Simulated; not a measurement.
**A computed series for ZnTe: point defects**

Start from a 16-atom supercell of ZnTe in the zinc blende structure (space group F-43m, No. 216; a = 6.179 Å) at its relaxed geometry.

One neutral defect a cell, atoms relaxed at fixed cell.

Level of theory: PBE, no SOC.

```tsv
change	pressure	largest displacement of a host atom from its site in the perfect cell
perfect supercell	0.0 GPa	–
Li interstitial (started 2.52 Å from the nearest host atom)	1.6 GPa	0.06 Å
H interstitial (started 2.52 Å from the nearest host atom), symmetric start	0.1 GPa	0.05 Å
Pb on a Te site	0.5 GPa	0.04 Å
Ge on a Zn site	1.7 GPa	0.15 Å
```

Other magnetic orders, which the real material may have, were not ruled out. The cell is small, so the values are those of an ordered compound at a high defect concentration; dilute-limit values will differ. A case with no gap was solved on a k-mesh chosen for an insulator, which is coarse for it. Defects with a symmetric start kept the site's symmetry and may sit on a saddle; the others started slightly shaken. Starting moments died away, wholly or in part, for Li interstitial (started 2.52 Å from the nearest host atom) and Ge on a Zn site; another magnetic solution may exist.
